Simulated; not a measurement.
Surface: Si(100) 2x1 dimer surface, one row of 4 dimers, 5 layers, bottom layer H-capped and fixed, every top atom capped by H; cell 7.7 x 15.3 Å; two neighbouring H replaced by OH; about 5 Å thick over the host's atoms, 24 atoms held; the lower dihydride is canted and the layers over it are shifted sideways by a few tenths of an Å, alike in all states. Computed with PBE-D3(BJ) (plane waves to 420 eV, PAW). Sampling: 2x1x1 k points. The slab states were run without spin polarisation. A thicker slab, a larger cell or a denser mesh can move such energies by a tenth of an eV or more. Each barrier is the saddle point's height over the relaxed start (climbing-image NEB, finished by a saddle search where needed); no vibrational corrections are included. The saddle order is not shown. The ends were relaxed from one prepared geometry each.

Step: the surface fragment of TMA exchanges a second ligand with a neighbouring O-H group, starting from the surface left by an earlier step (TMA exchanges a ligand with a surface O-H group and alkane forms), after CH4 has left.

Start:

| atom | x (Å) | y (Å) | z (Å) |
|---|---|---|---|
| Si(32) | 1.676 | 8.299 | 7.613 |
| O(62) | -2.564 | 8.237 | 9.048 |
| O(64) | 0.706 | 8.171 | 9.084 |
| H(65) | 0.969 | 7.398 | 9.619 |
| Al(a0) | -1.120 | 8.564 | 10.021 |
| C(a5) | -0.839 | 7.096 | 11.311 |
| H(a6) | -1.674 | 7.058 | 12.027 |
| H(a7) | -0.813 | 6.106 | 10.825 |
| H(a8) | 0.077 | 7.197 | 11.914 |
| C(a9) | -0.917 | 10.473 | 10.416 |
| H(a10) | -0.888 | 11.088 | 9.506 |
| H(a11) | -1.764 | 10.840 | 11.016 |
| H(a12) | 0.003 | 10.684 | 10.981 |

End:

| atom | x (Å) | y (Å) | z (Å) |
|---|---|---|---|
| Si(32) | 1.579 | 8.318 | 7.699 |
| O(62) | -2.493 | 8.332 | 9.022 |
| O(64) | 0.573 | 8.334 | 9.019 |
| H(65) | -0.067 | 6.241 | 10.445 |
| Al(a0) | -0.960 | 8.555 | 9.785 |
| C(a5) | -0.963 | 5.860 | 10.957 |
| H(a6) | -1.888 | 6.259 | 10.517 |
| H(a7) | -0.978 | 4.773 | 10.823 |
| H(a8) | -0.917 | 6.112 | 12.021 |
| C(a9) | -0.956 | 9.358 | 11.551 |
| H(a10) | -0.929 | 10.455 | 11.462 |
| H(a11) | -1.859 | 9.098 | 12.118 |
| H(a12) | -0.075 | 9.056 | 12.132 |

Task: Give the geometry at the top of the path.

Result: 
```csv
atom,x (Å),y (Å),z (Å)
Si(32),1.63,8.31,7.66
O(62),-2.54,8.32,9.03
O(64),0.64,8.31,9.05
H(65),0.36,7.41,9.75
Al(a0),-1.05,8.57,9.91
C(a5),-0.53,6.73,10.77
H(a6),-1.56,6.69,11.16
H(a7),-0.42,5.77,10.24
H(a8),0.13,6.73,11.65
C(a9),-1.00,10.16,11.04
H(a10),-0.98,11.06,10.41
H(a11),-1.89,10.24,11.68
H(a12),-0.11,10.19,11.68
```
It lies 0.48 eV over the start.

Here TMA is trimethylaluminium monomer, Al(CH3)3.
